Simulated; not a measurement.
Here is the system:

A slab with vacuum along the third vector:

```
CELL_PARAMETERS angstrom
      2.92141     0.00000     0.00000
      0.00000     9.05390     0.00000
      0.00000     0.00000    27.50000
ATOMIC_POSITIONS crystal
  Ta 0.00000 0.50000 0.29041
  Ta 0.50000 0.83235 0.29787
  Ta 0.50000 0.16765 0.29787
  N  0.00000 0.00000 0.29403
  N  0.00000 0.68596 0.33041
  N  0.00000 0.31404 0.33041
  Ta 0.00000 0.00000 0.38204
  Ta 0.50000 0.33475 0.38776
  Ta 0.50000 0.66525 0.38776
  N  0.00000 0.50000 0.40881
  N  0.00000 0.19085 0.42309
  N  0.00000 0.80915 0.42309
  Ta 0.00000 0.50000 0.48270
  Ta 0.50000 0.83513 0.48138
  Ta 0.50000 0.16487 0.48138
  N  0.00000 0.00000 0.50263
  N  0.00000 0.69749 0.51868
  N  0.00000 0.30251 0.51868
  Ta 0.00000 0.00000 0.57771
  Ta 0.50000 0.33248 0.57668
  Ta 0.50000 0.66752 0.57668
  N  0.00000 0.50000 0.59697
  N  0.00000 0.19641 0.61349
  N  0.00000 0.80359 0.61349
  Ta 0.00000 0.50000 0.67254
  Ta 0.50000 0.82924 0.67436
  Ta 0.50000 0.17076 0.67436
  N  0.00000 0.00000 0.69083
  N  0.00000 0.69354 0.70484
  N  0.00000 0.30646 0.70484
```

Model: 30-atom slab, N15Ta15, 11.5 Å thick at the start, 13x4x1 mesh, Fermi-Dirac 0.1 eV, dipole correction, single point; on the structure that PBE left under its start's symmetry; no spin, no spin-orbit, no U.

Question: Predict the work function of the top face from r2SCAN, at the PBE geometry.

Answer: 5.78 eV

Question: What is the computed surface energy (mean of two unlike faces) (r2SCAN, at the PBE geometry)?

Answer: 2.89 J/m²
